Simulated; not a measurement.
Input and output of a self-consistent single point for a (001) slab of Tl (cut from a parent of space group no. 194; 4 atoms in the cell) (unnamed code).

Method of the run: PBE, PAW files (plane waves; the unnamed code).

```
Tl
1.0
    3.50864     0.00000     0.00000
   -1.75432     3.03857     0.00000
    0.00000     0.00000    22.44920
Tl
4
Cartesian
 -0.04011   0.00979  15.43652
  0.02029   0.01839   9.82779
  0.01593   2.01929   6.99694
  1.75821   0.99109  12.63715
```

Reference input (self-consistent single point, DFT, PBE, plane waves, PAW files): kpoints.mp_grid.grid = 7 7 1; hamiltonian.xc = pbe; hamiltonian.pseudopotentials = {kind: paw} (the program's default PAW files); scf.occupations.method = cold; scf.occupations.width = 0.2 eV. This run's input differs from it in these lines:

Unnamed-code input:
```diff
@@ -12,3 +12,3 @@
 kpoints:
-  mp_grid: { grid: [7, 7, 1] }
+  mp_grid: { grid: [26, 26, 1] }
 hamiltonian:
```

The program printed (abridged):

```
SCF iter   1: F=—  HF=-45785.080089 eV  |F-HF|=—  |Δ(HF+E_count)|=         —  Δρ=8.80e-3  dr2=1.30e0  ethr=2.44e-3  ⟨swp⟩=1.0  Hψ=59067  notcnv=0
all-band conjugate gradients solve this SCF's bands
preconditioner: auto → LDOS
SCF iter   2: F=—  HF=-45784.904746 eV  |F-HF|=—  |Δ(HF+E_count)|=   1.75e-1  S|Δr|=    0.00e0  Δρ=7.20e-3  dr2=1.14e-1  ethr=2.44e-3  ⟨swp⟩=2.3  Hψ=25311  notcnv=0  defer=121
   [... lines left out ...]
SCF iter   6: F=—  HF=-45784.878757 eV  |F-HF|=—  |Δ(HF+E_count)|=   6.39e-5  S|Δr|=    0.00e0  Δρ=4.12e-5  dr2=7.11e-6  ethr=7.42e-7  ⟨swp⟩=2.0  Hψ=19485  notcnv=0  defer=193
SCF iter   7: F=—  HF=-45784.878783 eV  |F-HF|=—  |Δ(HF+E_count)|=   2.62e-5  S|Δr|=    0.00e0  Δρ=6.09e-6  dr2=1.46e-7  ethr=1.37e-8  ⟨swp⟩=2.0  Hψ=19820  notcnv=0  defer=179
SCF iter   8: F=-45784.878783 eV  HF=-45784.878783 eV  |F-HF|=1.21e-8  |Δ(HF+E_count)|=   1.08e-9  S|Δr|=    0.00e0  Δρ=2.08e-6  dr2=1.53e-8  ethr=1.92e-10  ⟨swp⟩=8.9  Hψ=49516  notcnv=0
SCF 1 converged in 8 iterations: F = -45784.878783 eV  dr2 = 1.53e-8
Stability not checked (fill_not_monotonic)
Free energy (F): -45784.878783 eV
Internal energy: -45784.880538 eV  (E = F + TS)
E sigma→0 (E₀):  -45784.879368 eV
Entropy (-TS):   0.001754 eV (0.439 meV/atom)
Fermi energy:    3.311597 eV
--- Forces (eV/Å), atoms counted from 1 ---
  atom   1  Tl     0.00490654    -0.00169597     0.03946688
  atom   2  Tl    -0.00459022    -0.00495025     0.11347265
  atom   3  Tl     0.00255332     0.00146694    -0.06877540
  atom   4  Tl    -0.00286566     0.00517543    -0.08414346
--- Stress (GPa, compression-positive) ---
        0.043576      -0.009889       0.008222
       -0.009889       0.020229       0.000582
        0.008222       0.000582       0.120143
  P = ⅓ Tr σ = 0.0613 GPa (0.613 kbar)
  The stress holds the Pulay correction. Without it, at fixed plane waves, as pw.x and ABINIT print it: P = 0.0537 GPa
```

The run converged in 8 iterations. Against the reference run the free energy rises by 1.4 meV/atom and the largest force goes from 0.163 to 0.114 eV/Å.

The starting cell comes from a database of computed structures (which also holds hypothetical and non-ambient phases and stackings), without a prior relaxation at this level. The slab is cut from that crystal, and its faces are unrelaxed. Its atoms were displaced at random. Spin-orbit coupling is off.

Cost on one core of a shared machine: roughly 3 min.
